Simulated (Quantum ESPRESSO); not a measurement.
**Input and output of a self-consistent single point for AgPt (P-6m2, 2 atoms in the cell) (Quantum ESPRESSO)**

Method: PBEsol, PSlibrary ultrasoft (PBE) pseudopotentials (plane waves; Quantum ESPRESSO).

This input was run:

```fortran
&CONTROL
  calculation = 'scf',
  prefix = 'scf',
  outdir = './out',
  pseudo_dir = './',
  tprnfor = .true.,
  tstress = .true.,
/
&SYSTEM
  ibrav = 4,
  celldm(1) = 5.2592022911,
  celldm(3) = 1.722969404072,
  nat = 2,
  ntyp = 2,
  ecutwfc = 50,
  ecutrho = 500,
  occupations = 'smearing',
  smearing = 'gaussian',
  degauss = 0.0073499,
  input_dft = 'pbesol',
/
&ELECTRONS
  conv_thr = 1.0e-11,
/
ATOMIC_SPECIES
Ag   107.8682  Ag.pbe-n-rrkjus_psl.1.0.0.UPF
Pt   195.0840  Pt.pbe-n-rrkjus_psl.1.0.0.UPF
ATOMIC_POSITIONS {alat}
Ag    0.0000000000    0.0000000000    0.8614847020
Pt    0.5000000000    0.2886751346    0.0000000000
K_POINTS {automatic}
11 11 6  0 0 0
```

Output, abridged:

```
     file Ag.pbe-n-rrkjus_psl.1.0.0.UPF: wavefunction(s)  5S renormalized
     file Pt.pbe-n-rrkjus_psl.1.0.0.UPF: wavefunction(s)  6S renormalized
     G-vector sticks info
     --------------------
     sticks:   dense  smooth     PW     G-vecs:    dense   smooth      PW
     Sum         955     379    121                41063    10379    1823

     bravais-lattice index     =            4
     lattice parameter (alat)  =       5.2592  a.u.
     unit-cell volume          =     217.0540 (a.u.)^3
     number of atoms/cell      =            2
     number of atomic types    =            2
     number of electrons       =        21.00
     number of Kohn-Sham states=           15
     kinetic-energy cutoff     =      50.0000  Ry
     charge density cutoff     =     500.0000  Ry
     scf convergence threshold =      1.0E-11
     mixing beta               =       0.7000
     number of iterations used =            8  plain     mixing
     Exchange-correlation= PBESOL
                           (   1   4  10   8   0   0   0)

     crystal axes: (cart. coord. in units of alat)
               a(1) = (   1.000000   0.000000   0.000000 )
               a(2) = (  -0.500000   0.866025   0.000000 )
               a(3) = (   0.000000   0.000000   1.722969 )

     reciprocal axes: (cart. coord. in units 2 pi/alat)
               b(1) = (  1.000000  0.577350 -0.000000 )
               b(2) = (  0.000000  1.154701  0.000000 )
               b(3) = (  0.000000 -0.000000  0.580393 )

     ./Ag.pbe-n-rrkjus_psl.1.0.0.UPF
     Pseudo is Ultrasoft + core correction, Zval = 11.0
     Using radial grid of 1237 points,  6 beta functions with:
     Q(r) pseudized with 0 coefficients

     ./Pt.pbe-n-rrkjus_psl.1.0.0.UPF
     Pseudo is Ultrasoft + core correction, Zval = 10.0
     Using radial grid of 1277 points,  6 beta functions with:
     Q(r) pseudized with 0 coefficients

     atomic species   valence    mass     pseudopotential
     Ag               11.00   107.86820     Ag( 1.00)
     Pt               10.00   195.08400     Pt( 1.00)

     12 Sym. Ops. (no inversion) found

   Cartesian axes

     site n.     atom                  positions (alat units)
         1        Ag     tau(   1) = (   0.0000000   0.0000000   0.8614847  )
         2        Pt     tau(   2) = (   0.5000000   0.2886751   0.0000000  )

     number of k points=    64  Gaussian smearing, width (Ry)=  0.0073
                       cart. coord. in units 2pi/alat
        k(    1) = (   0.0000000   0.0000000   0.0000000), wk =   0.0027548
        k(    2) = (   0.0000000   0.0000000   0.0967322), wk =   0.0055096
        k(    3) = (   0.0000000   0.0000000   0.1934645), wk =   0.0055096
   [... 61 lines left out ...]

     Dense  grid:    41063 G-vectors     FFT dimensions: (  40,  40,  72)

     Smooth grid:    10379 G-vectors     FFT dimensions: (  24,  24,  45)

     Initial potential from superposition of free atoms

     starting charge      20.9994, renormalised to      21.0000

     Self-consistent Calculation

     iteration #  1     ecut=    50.00 Ry     beta= 0.70
     Davidson diagonalization with overlap
     ethr =  1.00E-02,  avg # of iterations =  5.4

     Threshold (ethr) on eigenvalues was too large:
     Diagonalizing with lowered threshold

     Davidson diagonalization with overlap
     ethr =  8.20E-04,  avg # of iterations =  2.2

     total energy              =    -149.16151811 Ry
     estimated scf accuracy    <       0.20067598 Ry

     iteration #  2     ecut=    50.00 Ry     beta= 0.70
     Davidson diagonalization with overlap
     ethr =  9.56E-04,  avg # of iterations =  3.0

     total energy              =    -149.04819983 Ry
     estimated scf accuracy    <       1.23422566 Ry

     iteration #  3     ecut=    50.00 Ry     beta= 0.70
     Davidson diagonalization with overlap
     ethr =  9.56E-04,  avg # of iterations =  2.0

     total energy              =    -149.25946291 Ry
     estimated scf accuracy    <       0.04458740 Ry

   [... 8 blocks of this kind left out ...]

     iteration # 12     ecut=    50.00 Ry     beta= 0.70
     Davidson diagonalization with overlap
     ethr =  2.38E-13,  avg # of iterations =  8.9

     total energy              =    -149.26674758 Ry
     estimated scf accuracy    <          4.8E-11 Ry

     iteration # 13     ecut=    50.00 Ry     beta= 0.70
     Davidson diagonalization with overlap
     ethr =  2.31E-13,  avg # of iterations =  1.7

     End of self-consistent calculation

          k = 0.0000 0.0000 0.0000 (  1299 PWs)   bands (ev):

     5.8476   8.1757  10.2577  10.2577  10.4917  11.4080  11.4080  11.7863
    11.7863  14.0588  14.1399  14.1399  18.9559  31.0474  31.8673

          k = 0.0000 0.0000 0.0967 (  1293 PWs)   bands (ev):

     6.0476   8.1835  10.2431  10.2431  10.4334  11.3047  11.3047  11.9269
    11.9269  13.0906  14.1282  14.1282  20.3392  30.4920  31.7251

   [... 62 blocks of this kind left out ...]

     the Fermi energy is    14.6025 ev

!    total energy              =    -149.26674758 Ry
     estimated scf accuracy    <          2.1E-12 Ry
     smearing contrib. (-TS)   =      -0.00065878 Ry
     internal energy E=F+TS    =    -149.26608880 Ry

     The total energy is F=E-TS. E is the sum of the following terms:
     one-electron contribution =      11.42291536 Ry
     hartree contribution      =      18.69004064 Ry
     xc contribution           =     -45.81936166 Ry
     ewald contribution        =    -133.55968314 Ry

     convergence has been achieved in  13 iterations

     Forces acting on atoms (cartesian axes, Ry/au):

     atom    1 type  1   force =     0.00000000    0.00000000    0.00000000
     atom    2 type  2   force =     0.00000000   -0.00000000    0.00000000

     Total force =     0.000000     Total SCF correction =     0.000000

          total   stress  (Ry/bohr**3)                   (kbar)     P=      -43.79
  -0.00025520   0.00000000   0.00000000          -37.54        0.00        0.00
   0.00000000  -0.00025520   0.00000000            0.00      -37.54        0.00
  -0.00000000   0.00000000  -0.00038255           -0.00        0.00      -56.27

   JOB DONE.
```

The run converged in 13 iterations.

The starting cell comes from a database of computed structures (which also holds hypothetical and non-ambient phases and stackings), without a prior relaxation at this level. Spin polarisation is off. With a pressure of about -4 GPa the cell is away from its equilibrium volume at this level.

Cost on one core of a shared machine: roughly 50 s.
